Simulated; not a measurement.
Base system: P (space group Cmce, No. 64; a = 3.3507 Å, b = 9.8879 Å, c = 3.8195 Å; layered, stacked along the Cartesian y axis; relaxed with 0.1 eV smearing). Axes: x, y, z lie along a, b, c of the conventional cell.

The values are results of PBEsol-D3(BJ) (PAW; 420 eV plane waves; without spin-orbit coupling), not measurements. The crystal is black phosphorus, which this level contracts strongly along c into a metal; the real material at ambient pressure is a semiconductor with a clearly longer c axis, so its response to strain can differ.

Before the change:

The pressure is 0.0 GPa.

Perturbation: tensile biaxial strain of 3.61 % in the plane normal to [001], as in epitaxy on a mismatched substrate; the out-of-plane cell vector and the atoms relax.

Q: What happens to the pressure and out-of-plane strain?

A: The pressure (mean of the normal stresses, compression positive) goes from zero to -3.2 GPa; the out-of-plane strain amounts to -2.55 %.

No phonon test of stability was made.
